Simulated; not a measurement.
The parent structure is GaAs in the rock salt structure (space group Fm-3m, No. 225; a = 5.330 Å; a hypothetical phase, not in the database extracts checked; relaxed with 0.1 eV smearing). Axes: x, y, z lie along the cube axes.

All numbers come from an electronic-structure code, r2SCAN, PAW, cutoff 500 eV, scalar-relativistic without spin-orbit coupling, earlier PAW set.

A first run, uniaxial strain ε_xx = −1.26 %, gives secant values C11 ≈ 170 GPa and C12 ≈ 46 GPa from its stress. A second run applies uniaxial stress, 3 GPa tension along x.

**Question.** What does linear elasticity predict for Young's modulus in the second run, and what does the run give?

**Answer.** Linear elasticity: (C11 − C12)(C11 + 2 C12)/(C11 + C12) = 150 GPa. The run gives 110 GPa; any difference comes from nonlinear terms at these strains and numerical noise.

Stability under load was not tested beyond the relaxation. The final runs are not spin-polarised.
